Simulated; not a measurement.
Share of the 300 K lattice thermal conductivity of MgS in the rock salt structure carried by phonons below a frequency (relaxation-time populations, DFT at the r2SCAN level; third-order constants from a 54-atom supercell out to 5.5 Å, harmonic mesh 6×6×6, k mesh 12×12×12, scattering mesh 17×17×17; their sum is 21 W/(m K)). These are populations in the relaxation-time approximation with three-phonon and isotope scattering only; the full solution with coherences gives 23 W/(m K) at 300 K. Unless called populations, κ holds the coherence term between modes besides the Boltzmann populations.

```csv
ν (THz),share (%)
0.9,1
1.7,18
2.5,25
3.3,31
4.1,37
4.9,49
5.7,62
6.5,74
7.3,86
8.1,94
8.9,97
9.7,99
10.5,100
11.3,100
12.1,100
```

**Question.** Below which frequency is half of the heat carried, and what fraction of the spectrum's width is that?

**Answer.** About 5.0 THz, which is 41 % of the highest frequency, 12.2 THz.

The PAW data sets were generated under PBE and serve the other functionals too.
